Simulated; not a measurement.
A structure of (W,Ta) alloy cell TaW (body-centred cubic start) off equilibrium:

```yaml
crystal:
  lattice:
    - [6.49022, 0.00157, -3.24591]
    - [3.24369, -6.49025, 0.00031]
    - [-3.24199, 0.00116, -6.48558]
  atoms:
    - { symbol: Ta, position: [0.80490, 0.75048, 0.85300] }
    - { symbol: W, position: [0.20022, 0.49984, 0.90030] }
    - { symbol: Ta, position: [0.59923, 0.25024, 0.95428] }
    - { symbol: Ta, position: [0.19869, 0.74538, 0.64529] }
    - { symbol: Ta, position: [0.60034, 0.49771, 0.69174] }
    - { symbol: W, position: [0.59911, 0.75040, 0.44815] }
    - { symbol: Ta, position: [0.00292, 0.25098, 0.74719] }
    - { symbol: Ta, position: [0.40027, 0.00016, 0.79631] }
    - { symbol: W, position: [0.99938, 0.49919, 0.49798] }
    - { symbol: W, position: [0.39711, 0.25019, 0.54730] }
    - { symbol: Ta, position: [0.79828, 0.99788, 0.59043] }
    - { symbol: W, position: [0.00226, 0.75130, 0.24785] }
    - { symbol: W, position: [0.40044, 0.50009, 0.30260] }
    - { symbol: W, position: [0.80123, 0.24725, 0.34677] }
    - { symbol: Ta, position: [0.39355, 0.75244, 0.05586] }
    - { symbol: Ta, position: [0.79957, 0.50361, 0.10959] }
    - { symbol: W, position: [0.20069, 0.99981, 0.39988] }
    - { symbol: Ta, position: [0.20114, 0.25205, 0.15656] }
    - { symbol: W, position: [0.60166, 0.00124, 0.20498] }
    - { symbol: W, position: [0.99901, 0.99977, 0.00395] }
```

Computed with PBE (plane waves to 420 eV, PAW). Scalar-relativistic, without spin–orbit coupling; the runs are not spin-polarised. Its k-point mesh 5×5×5, Fermi–Dirac width 0.05 eV.

What forces act on the atoms (eV/Å, in the order given), and what is the pressure?


```json
[
 {"atom": "Ta1", "Fx": "-0.018", "Fy": "0.049", "Fz": "0.114"},
 {"atom": "W2", "Fx": "-0.056", "Fy": "0.098", "Fz": "-0.072"},
 {"atom": "Ta3", "Fx": "-0.049", "Fy": "-0.056", "Fz": "0.086"},
 {"atom": "Ta4", "Fx": "-0.130", "Fy": "-0.329", "Fz": "-0.261"},
 {"atom": "Ta5", "Fx": "-0.133", "Fy": "0.053", "Fz": "-0.384"},
 {"atom": "W6", "Fx": "-0.091", "Fy": "-0.007", "Fz": "0.168"},
 {"atom": "Ta7", "Fx": "-0.248", "Fy": "0.084", "Fz": "-0.216"},
 {"atom": "Ta8", "Fx": "0.289", "Fy": "0.273", "Fz": "-0.034"},
 {"atom": "W9", "Fx": "0.022", "Fy": "-0.186", "Fz": "0.110"},
 {"atom": "W10", "Fx": "0.093", "Fy": "-0.159", "Fz": "0.141"},
 {"atom": "Ta11", "Fx": "-0.156", "Fy": "-0.368", "Fz": "-0.246"},
 {"atom": "W12", "Fx": "-0.051", "Fy": "0.253", "Fz": "-0.080"},
 {"atom": "W13", "Fx": "0.121", "Fy": "0.070", "Fz": "-0.170"},
 {"atom": "W14", "Fx": "0.146", "Fy": "0.008", "Fz": "-0.097"},
 {"atom": "Ta15", "Fx": "0.369", "Fy": "0.024", "Fz": "0.241"},
 {"atom": "Ta16", "Fx": "0.035", "Fy": "0.081", "Fz": "0.328"},
 {"atom": "W17", "Fx": "-0.198", "Fy": "-0.049", "Fz": "-0.043"},
 {"atom": "Ta18", "Fx": "0.088", "Fy": "0.266", "Fz": "0.369"},
 {"atom": "W19", "Fx": "-0.188", "Fy": "0.108", "Fz": "-0.026"},
 {"atom": "W20", "Fx": "0.155", "Fy": "-0.215", "Fz": "0.070"}
]
```

Pressure: -0.23 GPa.
